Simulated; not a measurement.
## MgO (R-3m): band-edge transport data

Consider the following.

```xyz
16
Lattice="1.4839 0.8567 19.7921 -1.4839 0.8567 19.7921 0.0000 -1.7135 19.7921" Properties=species:S:1:pos:R:3 pbc="T T T"
Mg     0.0000     0.0000    22.3036
Mg     0.0000     0.0000    37.0726
Mg     0.0000     0.0000    47.0437
Mg     0.0000     0.0000    12.3325
Mg     0.0000     0.0000    54.3530
Mg     0.0000     0.0000     5.0232
Mg     0.0000     0.0000    29.6881
Mg     0.0000     0.0000     0.0000
O      0.0000     0.0000     8.6778
O      0.0000     0.0000    50.6984
O      0.0000     0.0000    26.0335
O      0.0000     0.0000    33.3427
O      0.0000     0.0000    18.5773
O      0.0000     0.0000    40.7989
O      0.0000     0.0000    15.9836
O      0.0000     0.0000    43.3926
```

The numbers are results of PBEsol, rigid bands (plane waves, PAW, scalar-relativistic), not measurements. How the cell was made: cell and atoms relaxed with PBEsol.

```yaml
band_gap: 4.01 eV
electron conductivity mass (300 K, dilute): 0.35 (x), 0.35 (y), 0.85 (z) mₑ
hole conductivity mass (300 K, dilute): 6.4 (x), 6.4 (y), 1.11 (z) mₑ
effective density of states N_c (300 K): 7.0e18 cm⁻³
effective density of states N_v (300 K): 4.4e20 cm⁻³
density_of_states_mass_electrons: 0.43 mₑ
density_of_states_mass_holes: 6.8 mₑ
Seebeck coefficient, n-type 1e19 cm⁻³, 300 K: -184 μV/K
best n-type power factor at 300 K for τ = 10 fs (best axis; densities from 1e16 to 1e21 cm⁻³ tried, whether or not they can be reached): 3.6 μW/(cm·K²) at 3e19 cm⁻³
Seebeck coefficient, p-type 1e19 cm⁻³, 300 K: 531 μV/K
best p-type power factor at 300 K for τ = 10 fs (best axis; densities from 1e16 to 1e21 cm⁻³ tried, whether or not they can be reached): 19.5 μW/(cm·K²) at 3e20 cm⁻³
```

Rigid bands; masses and Seebeck coefficients take one relaxation time τ for all states and one kind of carrier; polarons and phonon drag are left out. Spin-orbit coupling is left out.

MgO (R-3m) is not the form stable at room temperature and pressure; it is a metastable, high-pressure, high- or low-temperature or hypothetical form.
